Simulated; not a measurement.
# Hypothetical anti-perovskite Mg3SnO: pressure series

The reference is Mg3SnO in the anti-perovskite structure (space group Pm-3m, No. 221; a = 4.391 Å; a hypothetical phase, not in the database extracts checked).

Cell and atoms are relaxed at each pressure.

Level of theory: PBE, spin-orbit coupling left out.

Two rows of this table had their results exchanged by mistake.

```csv
pressure,volume per atom (Å³),shortest distance (Å),band gap
pressure −2 GPa,17.46,2.218,zero
pressure −1 GPa,17.18,2.206,zero
pressure 0.3 GPa,16.86,2.192,zero
pressure 0.7 GPa,16.77,2.188,zero
pressure 1.5 GPa,15.48,2.131,zero
pressure 3 GPa,16.27,2.167,zero
pressure 5 GPa,15.90,2.150,zero
pressure 7.5 GPa,16.59,2.180,zero
pressure 10 GPa,15.11,2.114,zero
```

Which two?

The rows for pressure 1.5 GPa and pressure 7.5 GPa: the volume has to fall steadily with pressure, so 16.59 Å³ belongs to pressure 1.5 GPa and 15.48 Å³ to pressure 7.5 GPa.

Load acts through the strain it causes; cell and atoms are relaxed under it. Stability against distortions was not tested. No other phases were tried under pressure. The final runs are not spin-polarised. A zero or small gap of Mg3SnO can be the functional's error rather than a property of the material.
